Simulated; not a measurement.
## CrCuO2 in the chalcopyrite structure (space group I-42d, No. 122; ferromagnetic; a hypothetical phase, not in the database extracts checked)

```
CrCuO2
1.0
   -2.24412     2.24412     4.72792
    2.24412    -2.24412     4.72792
    2.24412     2.24412    -4.72792
Cu Cr O
2 2 4
Direct
  0.00000   0.00000   0.00000
  0.75000   0.25000   0.50000
  0.50000   0.50000   0.00000
  0.25000   0.75000   0.50000
  0.37500   0.40712   0.53212
  0.87500   0.84288   0.46788
  0.15712   0.62500   0.03212
  0.59288   0.12500   0.96788
```

Method: PBE, PAW, 420 eV (no spin-orbit coupling). Settings: 14×14×14 k-points, 0.05 eV Fermi–Dirac smearing.

- Volume per atom = 11.91 Å³
- Density = 5.14 g/cm³
- Band gap = zero
- Magnetic state = ferromagnetic
- Total energy = -2784.260 eV/atom (σ→0; compares only within this code and set-up)

Whether these cells are dynamically stable was not tested. No Hubbard U is applied and the magnetic state is the run's own (CrCuO2 ferromagnetic); other magnetic orders, such as the antiferromagnetic one that fits in this cell with its two Cr atoms, were not tried and can change the gap.
